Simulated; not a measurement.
**H on the 1x1 (10-10) surface of wurtzite AlN (cut with top plane Al + N), one in a 2x1 cell, started at the site 'top N'**

All values below come from PBE (plane waves to 420 eV, PAW).

Set-up: 33 atoms, 8.9 Å thick at the start under the adsorbate (thin: gaps and levels are the slab's own); mesh 3x4x1; 0.01 eV smearing; dipole correction on; 16 atoms held, the rest relaxed; start symmetry kept, larger cells not searched; spin-polarised, ending with about 1.0 μB a cell; orders that need a larger cell were not tried, no spin-orbit, no U, no dispersion correction. At the end it is bonded to N. In PBE it is, or lies within 0.03 eV of, the lowest of the starts that converged.

```yaml
adsorption energy against ½ H2(g): -0.23 eV
change_of_the_step_from_the_bottom_to_the_top_vacuum_level_against_the_clean_slab: 0.41 eV
energy_released_by_relaxation: 0.86 eV
height of the binding atom over the mean of the host atoms within 0.3 Å of the top one: 0.934 Å
magnetic_moment_of_the_cell: 1.00 μB
nearest_host_atoms_of_the_binding_atom: N at 1.03 Å, Al at 2.42 Å, Al at 2.42 Å
largest_move_of_a_host_atom: 0.37 Å
cost: very roughly 9 core-minutes
```

A negative adsorption energy means that the adsorbate is more stable on the surface than in its reference.
